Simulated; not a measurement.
This concerns the formation energy of Y3Si5 (P-62m) from the elements. Reaction: 3 Y (hcp) + 5 Si (diamond) → Y3Si5 (P-62m). The sign is products less reactants. The value is per atom of the solid.

Y3Si5 (P-62m), 8 atoms in the cell; this is a structure built by hand that this text hasn't matched to a measured one, k-point mesh 8×6×6 on the run's own vectors.
```yaml
crystal:
  lattice:
    - [0.00000, 0.00000, 4.18599]
    - [6.59063, 0.00000, 0.00000]
    - [-3.29532, 5.70765, 0.00000]
  atoms:
    - { symbol: Y, position: [0.00000, 0.64777, 0.64777] }
    - { symbol: Si, position: [0.50000, 0.00000, 0.72948] }
    - { symbol: Y, position: [0.00000, 0.00000, 0.35223] }
    - { symbol: Si, position: [0.50000, 0.33333, 0.66667] }
    - { symbol: Si, position: [0.50000, 0.27052, 0.27052] }
    - { symbol: Y, position: [0.00000, 0.35223, 0.00000] }
    - { symbol: Si, position: [0.50000, 0.66667, 0.33333] }
    - { symbol: Si, position: [0.50000, 0.72948, 0.00000] }
```

Y (hcp, P6₃/mmc), 2 atoms in the cell, k-point mesh 24×24×10 on the run's own vectors. Conventional cell: a = 3.6523 Å, b = 3.6523 Å, c = 5.6999 Å, α = 90.00°, β = 90.00°, γ = 120.00°.

Si (diamond, Fd-3m), 2 atoms in the cell, k-point mesh 10×10×10 on the run's own vectors. Conventional cell: a = b = c = 5.4700 Å, α = β = γ = 90.00°.

Plane-wave PAW calculations with the program, its default PAW set, cutoff 420 eV, 500 eV for r2SCAN. The structures are at rest with PBE; other levels are single points on them. Neutral cells; Fermi-Dirac smearing of at most 0.10 eV in the solids, energies taken to zero width. The lattices are those relaxed with PBE, so at other levels the solids can be strained, which adds to the spread. A dispersion term (D3(BJ), or D4 for r2SCAN) was computed beside these levels and is taken off wherever the name lacks it. Static lattices, no vibrational contributions. No structure search was made; lower ones may exist.

**Question.** What is the computed value (r2SCAN)?

**Answer.** -0.72 eV/atom, for 3 Y (hcp) + 5 Si (diamond) → Y3Si5 (P-62m).

**Question.** How does the value move with the functional?

**Answer.** 
| Level | value (eV/atom) | less r2SCAN |
|---|---|---|
| PBE | -0.69 | 0.03 |

The levels span 0.03 eV/atom, from r2SCAN (-0.72) to PBE (-0.69).
